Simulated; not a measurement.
Take CdS in the zinc blende structure (space group F-43m, No. 216; a = 5.8243 Å) as the base. Axes: x, y, z lie along the cube axes.

It is then changed as follows: compressive biaxial strain of 1.12 % in the plane normal to [001], as in epitaxy on a mismatched substrate; the out-of-plane cell vector and the atoms relax.

Levels (PAW): PBEsol (420 eV, without spin-orbit coupling); r2SCAN (500 eV, without spin-orbit coupling); HSE06 (420 eV, spin-orbit coupling left out).

At the geometry relaxed with PBEsol, these levels gave the following band gaps, in shuffled order: (a) 0.99 eV, (b) 1.59 eV, (c) 2.16 eV.

### Question
Match each gap to its level.

### Answer
(a) PBEsol; (b) r2SCAN; (c) HSE06.

Single points use the geometry relaxed with PBEsol. No phonon test of stability was made.
